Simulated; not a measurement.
# A computed series for MgO: response to strain

Base system: MgO in the rock salt structure (space group Fm-3m, No. 225).

```xyz
2
Lattice="0.0000 2.1022 2.1022 2.1022 0.0000 2.1022 2.1022 2.1022 0.0000" Properties=species:S:1:pos:R:3 pbc="T T T"
Mg     0.0000     0.0000     0.0000
O      2.1022     2.1022     2.1022
```

Cartesian axes are those of the cell as printed.

Strains are applied to the cell and any free atomic positions relax; under biaxial strain the out-of-plane vector relaxes too.

Method: r2SCAN, PAW, cutoff 500 eV, no SOC.

Candidates:
(a) biaxial strain −2.08 %, plane normal [111], relaxed out of plane
(b) biaxial strain −0.83 %, plane normal [111], relaxed out of plane
(c) biaxial strain −0.42 %, plane normal [111], relaxed out of plane
(d) biaxial strain −1.67 %, plane normal [111], relaxed out of plane

Notes on the quantities. energy relative to the base: free energy F.

**Question.** Order them by energy relative to the base, lowest first.

**Answer.** (c) biaxial strain −0.42 %, plane normal [111], relaxed out of plane (+0.4 meV/atom), (b) biaxial strain −0.83 %, plane normal [111], relaxed out of plane (+1.7 meV/atom), (d) biaxial strain −1.67 %, plane normal [111], relaxed out of plane (+7.0 meV/atom), (a) biaxial strain −2.08 %, plane normal [111], relaxed out of plane (+11 meV/atom)

Stability against distortions was not tested.
